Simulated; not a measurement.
# Response to strain in CsSnI3

Base system: CsSnI$_{3}$ in the cubic perovskite structure (space group Pm-3m, No. 221; a = 6.031 Å).

Strains are applied to the cell and any free atomic positions relax.

Method: LDA, without spin-orbit coupling.

| isotropic strain (%) | pressure (GPa) |
|---|---|
| -3 | 2.4 |
| -2.4 | 1.8 |
| -1.8 | 1.3 |
| -1.2 | ? |
| -0.6 | 0.4 |
| 0 | 0.0 |

### Question
Fit P = P₀ − Bδ + Cδ² with δ = (1 + ε)³ − 1 to the rows shown and predict the withheld row.

### Answer
Least squares on the printed values gives P₀ = 0.0 GPa, B = 19.6 GPa, C = 87.3 GPa (largest residual 0.0 GPa); this predicts 0.8 GPa, and the run gives 0.8 GPa, in agreement.

Stability against distortions was not tested. All final runs are without spin polarisation. Many cubic perovskites are stable only at high temperature; tilts and polar distortions were not tested.
